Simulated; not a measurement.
**Step by step: energy of one form of W over another**

We look at the energy of one form of W over another. The value is E(A) − E(B), in meV per atom.

A: W (Fd-3m), 6 atoms in the cell; this is a structure built by hand that this text hasn't matched to a measured one; spin state with PBE: run without spin.
```
CELL_PARAMETERS angstrom
      0.00000     3.69530     3.69530
      3.69530     0.00000     3.69530
      3.69530     3.69530     0.00000
ATOMIC_POSITIONS crystal
  W  0.00000 0.00000 0.00000
  W  0.25000 0.25000 0.25000
  W  0.62500 0.12500 0.62500
  W  0.62500 0.62500 0.12500
  W  0.12500 0.62500 0.62500
  W  0.62500 0.62500 0.62500
```

B: W (bcc, Im-3m), 1 atom in the cell; spin state with PBE: run without spin. Conventional cell: a = b = c = 3.184 Å, α = β = γ = 90.00°.

The program with PAW potentials; structures come from PBE relaxations, nuclei static, no net charge. The program runs with its PAW set soft_1. Other levels take these structures. The lattices are those relaxed with PBE, so at other levels the solids can be strained, which adds to the spread. A dispersion term (D3(BJ), or D4 for r2SCAN) was computed beside these levels and is taken off wherever the name lacks it. Spin-orbit coupling is left out. No phonons were computed, so the higher form may be unstable once its symmetry is let go.

Total energies of the cells in eV, at zero smearing width. They compare only within one column; the weights balance every element.

| cell | atoms | weight | PBE | PBEsol |
|---|---|---|---|---|
| A: W (Fd-3m) | 6 | +1 | -62312.80745 | -61542.61813 |
| B: W (bcc) | 1 | −6 | -10385.92113 | -10257.57036 |

PBE: (-62312.80745) − 6 × (-10385.92113) = 2.719 eV; dividing by 6 atoms gives 453 meV/atom.

PBEsol: (-61542.61813) − 6 × (-10257.57036) = 2.804 eV; dividing by 6 atoms gives 467 meV/atom.

What follows from the PBE value: Against the thermal energy at 300 K, k_BT = 25.9 meV, the difference of 453.2 meV per atom is 17 k_BT. To turn the order at 1000 K, where k_BT = 86.2 meV, the higher one would need 5.3 k_B per atom more entropy.
